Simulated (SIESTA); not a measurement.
# Several settings converged on a (001) slab of PbI2 (cut from a parent of space group no. 164; 6 atoms in the cell)

```yaml
crystal:
  lattice:
    - [4.58280, 0.00000, 0.00000]
    - [-2.29140, 3.96882, 0.00000]
    - [0.00000, 0.00000, 24.77492]
  atoms:
    - { symbol: Pb, position: [0.00000, 0.00000, 0.35843] }
    - { symbol: I, position: [0.33333, 0.66667, 0.43431] }
    - { symbol: I, position: [0.66667, 0.33333, 0.28254] }
    - { symbol: Pb, position: [0.00000, 0.00000, 0.64157] }
    - { symbol: I, position: [0.33333, 0.66667, 0.71746] }
    - { symbol: I, position: [0.66667, 0.33333, 0.56569] }
```

Base method: GGA PBE, numerical atomic orbitals DZP, PseudoDojo PBE standard norm-conserving potentials (rewritten from UPF to PSML) run with SIESTA.

Base settings: XC.functional = GGA; XC.authors = PBE; potentials = PseudoDojo PBE standard; PAO.BasisSize = DZP; PAO.EnergyShift = 0.01 Ry; MeshCutoff = 300 Ry; kgrid.MonkhorstPack = 6 6 1; OccupationFunction = FD; ElectronicTemperature = 0.01 eV; MaxSCFIterations = 150.

**The k-point mesh**

Only quantities that move along the ladder and can be compared are tabulated.

```tsv
kgrid.MonkhorstPack	free energy less the last step's (meV/atom)	largest difference of a force vector from the last step's (eV/Å)	gap on the mesh (eV)
2 2 1	88.76	0.184	2.538
3 3 1	6.94	0.023	2.581
4 4 1	2.64	0.009	2.579
5 5 1	0.90	0.004	2.578
6 6 1	0.25	0.001	2.577
7 7 1	0.07	0.000	2.579
8 8 1	0.02	0.000	2.573
10 10 1	0.00	0.000	2.563
11 11 1	0.00	0.000	2.561
13 13 1	0.00	0.000	2.561
16 16 1	0.00	0.000	2.563
```

Coarsest kgrid.MonkhorstPack that holds the forces within 0.005 eV/Å of the last step, with all finer ones: 5 5 1; the step before is off by 0.009 eV/Å.

Coarsest kgrid.MonkhorstPack that holds the free energy within 1 meV/atom of the last step, with all finer ones: 5 5 1; the step before is off by 2.6 meV/atom.

**The depth of the slab**

On the (001) slab of PbI2 (cut from a parent of space group no. 164; 3 atoms in the cell), and deeper slabs.

The mesh stays at the base's, so the ladder's end is converged at best in this setting alone.

Only quantities that move along the ladder and can be compared are tabulated; forces are left out, as grid noise moves with the cell.

```csv
atoms,gap on the mesh (eV)
3,2.725
6,2.577
9,2.460
12,2.408
```

Smallest size that holds the gap on the mesh within 0.1 eV: not settled: the last two steps still differ by 0.052 eV, over half the tolerance, so the ladder does not show it.

On the base run: the starting cell has typed, rounded lattice constants, without a prior relaxation at this level. The slab is cut from that crystal, and its faces are unrelaxed. Its lattice was rescaled by up to half a per cent. Spin-orbit coupling is off. Spin polarisation is off, though cut faces can carry moments; a gap of a slab can lie between surface states. Values carry the incompleteness of an atom-centred basis.
